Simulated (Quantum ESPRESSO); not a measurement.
Quantum ESPRESSO is run on a sheet of HfS2 (3 atoms in the cell), and the run fails. The aim is a self-consistent single point with DFT, PBE, plane waves, PseudoDojo standard norm-conserving (PBE) pseudopotentials.

Cell that was meant: a = 3.6134 Å, b = 3.6134 Å, c = 16.9379 Å, α = 90.00°, β = 90.00°, γ = 120.00°.

Part of the input:

```fortran
/
&electrons
    conv_thr = 1.0d-10,
    electron_maxstep = 2,
    mixing_beta = 0.3,
/
ATOMIC_SPECIES
```

Output, abridged:

```
     Self-consistent Calculation

     iteration #  1     ecut=    60.00 Ry     beta= 0.30

     Threshold (ethr) on eigenvalues was too large:
     Diagonalizing with lowered threshold

     negative rho (up, down):  7.416E-06 0.000E+00

     total energy              =    -157.16294163 Ry
     estimated scf accuracy    <       0.22461208 Ry

     iteration #  2     ecut=    60.00 Ry     beta= 0.30

     negative rho (up, down):  4.435E-06 0.000E+00

     total energy              =    -157.18307501 Ry
     estimated scf accuracy    <       0.04215399 Ry
     End of self-consistent calculation

     convergence NOT achieved after   2 iterations: stopping

   JOB DONE.
```

Task: What is wrong, and how is it fixed?

Result: The fault is an iteration limit that is too low. The loop is cut before its threshold is met, so whatever is printed at the end is not self-consistent. To fix it, raise the limit, or leave it to the default. The run ended unconverged after 2 iterations.

An input that runs soundly differs in these lines (not the only fix; some lines may just follow from the change or write a value another way):
```diff
-    electron_maxstep = 2,
```

With that input, the run converged in 14 iterations: free energy E − TS -2138.6607 eV; top of the valence band (on the code's own zero) -1.60 eV; gap on the k-point mesh 1.20 eV; pressure averaged over the cell with its vacuum 0.25 GPa; largest force (vector length) 0.084 eV/Å (DFT, PBE, plane waves, PseudoDojo standard norm-conserving (PBE) pseudopotentials).

On the sound input: the starting cell was generated: these elements placed on a structure prototype, without a prior relaxation; it need not be a known phase or ordering of this composition. Spin-orbit coupling is off.
